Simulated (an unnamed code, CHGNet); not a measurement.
# WCl₆ (R-3, No. 148): properties by level of theory

```csv
level (code),equilibrium lattice constant a (Å),lattice parameter c (Å)
CHGNet 0.3.0 (CHGNet),6.682,24.283
LDA (unnamed code),5.865,15.985
PBEsol (unnamed code),6.246,16.861
r²SCAN (unnamed code),6.253,17.120
```

Caveats: under CHGNet 0.3.0 the layers of WCl₆ molecules drifted apart along c and the cell grew by over 20 % in volume, so its c shows where the forces between layers faded, not the spacing of a bound crystal. The density-functional runs hold no dispersion correction, which matters for a molecular crystal. The unnamed code's density-functional and Hartree–Fock values are scalar-relativistic unless marked +SOC, with PAW data made under PBE.

The computed numbers hold no vibrational or temperature effects.

The unnamed code is a quantum-chemistry and plane-wave program.
